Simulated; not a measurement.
Start from ZrSe2 in the CdI2 type structure (space group P-3m1, No. 164; a = 3.735 Å, c = 6.032 Å; layered, stacked along the Cartesian z axis). Axes: x lies along a and z along c of the hexagonal cell.

The values are results of PBE-D3(BJ)/PAW, spin-orbit coupling left out, not measurements.

For the base:

| Property | Result |
|---|---|
| Shortest interatomic distance | 2.684 Å |
| Pressure | 0.0 GPa |

It is then changed as follows: the cell is compressed by 0.50 % along x with no lateral relaxation; the atoms relax in the strained cell.

Problem. What happens to the shortest interatomic distance, pressure and energy relative to the base?

Solution. The shortest interatomic distance shrinks by 0.003 Å (2.684 Å → 2.681 Å); the pressure (mean of the normal stresses, compression positive) goes from zero to 0.2 GPa; the energy hardly moves.

No phonon test of stability was made. All final runs are without spin polarisation. Gaps under 0.05 eV, about the width of the smearing, are given as zero.
